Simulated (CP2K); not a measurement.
**Worked example: self-consistent single point of ZnGeP2 (I-42d, 8 atoms in the cell) in CP2K**

Method: PBE, GPW, DZVP-MOLOPT-SR-GTH basis, GTH-PBE potentials (GTH_POTENTIALS) (CP2K).

Input:

```
&GLOBAL
  PROJECT run
  RUN_TYPE ENERGY_FORCE
  PRINT_LEVEL MEDIUM
&END GLOBAL
&FORCE_EVAL
  METHOD Quickstep
  STRESS_TENSOR ANALYTICAL
  &DFT
    BASIS_SET_FILE_NAME BASIS_MOLOPT
    POTENTIAL_FILE_NAME GTH_POTENTIALS
    &QS
      METHOD GPW
      EPS_DEFAULT 1E-11
    &END QS
    &MGRID
      CUTOFF 600
      REL_CUTOFF 50
      NGRIDS 5
    &END MGRID
    &SCF
      SCF_GUESS ATOMIC
      EPS_SCF 1E-6
      MAX_SCF 100
      ADDED_MOS 9
      &DIAGONALIZATION
        ALGORITHM STANDARD
      &END DIAGONALIZATION
      &MIXING
        METHOD BROYDEN_MIXING
        ALPHA 0.3
        NBUFFER 10
        BETA 1.5
      &END MIXING
      &SMEAR ON
        METHOD FERMI_DIRAC
        ELECTRONIC_TEMPERATURE [K] 232.09
      &END SMEAR
    &END SCF
    &KPOINTS
      SCHEME MONKHORST-PACK 5 5 5
    &END KPOINTS
    &XC
      &XC_FUNCTIONAL PBE
      &END XC_FUNCTIONAL
    &END XC
    &PRINT
      &MO
        EIGENVALUES T
        OCCUPATION_NUMBERS T
        NDIGITS 8
        FILENAME mo
        &EACH
          QS_SCF 0
        &END EACH
        ADD_LAST NUMERIC
      &END MO
      &MULLIKEN ON
      &END MULLIKEN
    &END PRINT
  &END DFT
  &SUBSYS
    &CELL
      ABC 6.55745300 6.55745246 6.55745299
      ALPHA_BETA_GAMMA 131.31849938 131.31849598 71.30754032
      PERIODIC XYZ
    &END CELL
    &COORD
      SCALED
      Zn       0.75000000     0.25000000     0.50000000
      Zn       0.00000000     0.00000000     0.00000000
      Ge       0.25000000     0.75000000     0.50000000
      Ge       0.50000000     0.50000000     0.00000000
      P        0.12956000     0.62500000     0.00456000
      P        0.37500000     0.37956000     0.50456000
      P        0.62044000     0.12500000     0.99544000
      P        0.87500000     0.87044000     0.49544000
    &END COORD
    &KIND Zn
      BASIS_SET DZVP-MOLOPT-SR-GTH
      POTENTIAL GTH-PBE-q12
    &END KIND
    &KIND Ge
      BASIS_SET DZVP-MOLOPT-SR-GTH
      POTENTIAL GTH-PBE-q4
    &END KIND
    &KIND P
      BASIS_SET DZVP-MOLOPT-SR-GTH
      POTENTIAL GTH-PBE-q5
    &END KIND
  &END SUBSYS
  &PRINT
    &FORCES ON
    &END FORCES
    &STRESS_TENSOR ON
    &END STRESS_TENSOR
  &END PRINT
&END FORCE_EVAL
```

Output (repeated stretches shortened):

```
 GLOBAL| Method name                                                        CP2K
 GLOBAL| Project name                                                        run
 GLOBAL| Run type                                                   ENERGY_FORCE

 CELL| Volume [angstrom^3]:                                           155.687848
 CELL| Vector a [angstrom]:       6.557     0.000     0.000   |a| =     6.557453
 CELL| Vector b [angstrom]:       2.102     6.212     0.000   |b| =     6.557452
 CELL| Vector c [angstrom]:      -4.330    -3.106     3.822   |c| =     6.557453
 CELL| Angle (b,c), alpha [degree]:                                   131.318499
 CELL| Angle (a,c), beta  [degree]:                                   131.318496
 CELL| Angle (a,b), gamma [degree]:                                    71.307540
 CELL| Numerically orthorhombic:                                              NO
 CELL| Periodicity                                                           XYZ

 DFT| Spin restricted Kohn-Sham (RKS) calculation                            RKS
 DFT| Multiplicity                                                             1
 DFT| Number of spin states                                                    1
 DFT| Charge                                                                   0
 DFT| XC density smoothing                                                  NONE
 DFT| XC derivatives                                                          PW

 QS| Method:                                                                 GPW
 QS| Density plane wave grid type                        NON-SPHERICAL FULLSPACE
 QS| Number of grid levels:                                                    5
 QS| Density cutoff [a.u.]:                                                300.0
 QS| Multi grid cutoff [a.u.]: 1) grid level                               300.0
   [... lines left out ...]
 BRILLOUIN| Wavefunction type                                            COMPLEX
 BRILLOUIN| List of Kpoints [2 Pi/Bohr]                                       63
 BRILLOUIN| Number           Weight            X              Y              Z
 BRILLOUIN|     1           0.01600       -0.40000       -0.40000       -0.40000
 BRILLOUIN|     2           0.01600       -0.40000       -0.40000       -0.20000
 BRILLOUIN|     3           0.01600       -0.40000       -0.40000        0.00000
   [... 60 lines left out ...]
 *******************************************************************************

 Extrapolation method: initial_guess

 Re-scaling the density matrix to get the right number of electrons
                  # Electrons              Trace(P)               Scaling factor
                           52                52.000                        1.000

 Number of electrons:                                                         52
 Number of occupied orbitals:                                                 26
 Number of molecular orbitals:                                                35

 Number of orbital functions:                                                128
 Number of independent orbital functions:                                    128
 SCF WAVEFUNCTION OPTIMIZATION

  Step     Update method      Time    Convergence         Total energy    Change
     1 NoMix/Diag. 0.30E+00      -     1.62976282      -155.8167407596 -1.56E+02
     2 Broy./Diag. 0.30E+00      -     0.02957707      -155.4648499710  3.52E-01
     3 Broy./Diag. 0.30E+00      -     0.06491966      -155.0770987596  3.88E-01
     4 Broy./Diag. 0.30E+00      -     0.03518034      -154.9833000345  9.38E-02
     5 Broy./Diag. 0.30E+00      -     0.00523563      -155.2175403809 -2.34E-01
     6 Broy./Diag. 0.30E+00      -     0.00642683      -155.3092239560 -9.17E-02
     7 Broy./Diag. 0.30E+00      -     0.00115560      -155.3106125807 -1.39E-03
   [... 3 lines left out ...]
    11 Broy./Diag. 0.30E+00      -     0.00001197      -155.3349323351 -8.46E-04
    12 Broy./Diag. 0.30E+00      -     0.00001771      -155.3348888934  4.34E-05
    13 Broy./Diag. 0.30E+00      -     0.00000133      -155.3348433837  4.55E-05
    14 Broy./Diag. 0.30E+00      -     0.00000438      -155.3347458581  9.75E-05
    15 Broy./Diag. 0.30E+00      -     0.00000041      -155.3347296787  1.62E-05
  *** SCF run converged in    15 steps ***

  Electronic density on regular grids:        -51.9999999951        0.0000000049
  Core density on regular grids:               51.9999999992       -0.0000000008
  Total charge density on r-space grids:        0.0000000041
  Total charge density g-space grids:           0.0000000041

  Overlap energy of the core charge distribution:               0.00000001188858
  Self energy of the core charge distribution:               -241.62075664466562
  Core Hamiltonian energy:                                     69.12132846011141
  Hartree energy:                                              44.34192467991284
  Exchange-correlation energy:                                -27.17722618596460
  Electronic entropic energy:                                  -0.00000000000000
  Fermi energy:                                                 0.20636041140276

  Total energy:                                              -155.33472967871739
  Total energy (extrapolated to T->0):                       -155.33472967871739

                     Mulliken Population Analysis

 #  Atom  Element  Kind  Atomic population                           Net charge
       1     Zn       1         12.041829                             -0.041829
       2     Zn       1         12.041829                             -0.041829
       3     Ge       2          3.585450                              0.414550
       4     Ge       2          3.585450                              0.414550
       5     P        3          5.186360                             -0.186360
       6     P        3          5.186360                             -0.186360
       7     P        3          5.186361                             -0.186361
       8     P        3          5.186361                             -0.186361
 # Total charge                             52.000000                  0.000000

 ENERGY| Total FORCE_EVAL ( QS ) energy [hartree]           -155.334723475537658

 FORCES| Atomic forces [hartree/bohr]
 FORCES|   Atom     x               y               z               |f|
 FORCES|      1 -4.95389205E-08  8.42717469E-08 -1.34441863E-07   1.66224085E-07
 FORCES|      2  5.23615563E-08 -4.87584753E-08 -1.33323182E-07   1.51308270E-07
 FORCES|      3  8.45644773E-08 -6.88139402E-08  6.52540672E-08   1.27061412E-07
 FORCES|      4 -6.45203420E-08  1.34604144E-07  5.50267433E-08   1.59088317E-07
 FORCES|      5 -1.15389023E-03  1.60854263E-03 -1.97955069E-03   2.79955228E-03
 FORCES|      6  1.15390635E-03 -1.60855918E-03 -1.97955602E-03   2.79957221E-03
 FORCES|      7  1.15389104E-03 -1.60864141E-03  1.97960103E-03   2.79964497E-03
 FORCES|      8 -1.15393298E-03  1.60855455E-03  1.97961617E-03   2.79962305E-03
 FORCES| Sum    -2.95419913E-09 -2.11964528E-09 -3.70035960E-08
 FORCES| Total atomic force                                       3.71818007E-08

 STRESS| Analytical stress tensor [bar]
 STRESS|                        x                   y                   z
 STRESS|      x        5.22771362004E+04  -7.04748289695E+02  -7.11210311408E+00
 STRESS|      y       -7.04748289695E+02   5.27541865053E+04  -5.05395173014E+00
 STRESS|      z       -7.11210311408E+00  -5.05395173014E+00   5.32579389344E+04
 STRESS| 1/3 Trace                                             5.27630872134E+04
```

The run converged in 15 iterations.

The starting cell comes from a database of computed structures (which also holds hypothetical and non-ambient phases and stackings), without a prior relaxation at this level. Its lattice was rescaled by a random factor within 2.5 % of one. Values carry the incompleteness of an atom-centred basis. With a pressure of about 5 GPa the cell is away from its equilibrium volume at this level.

Cost on one core of a shared machine: roughly 2 min.
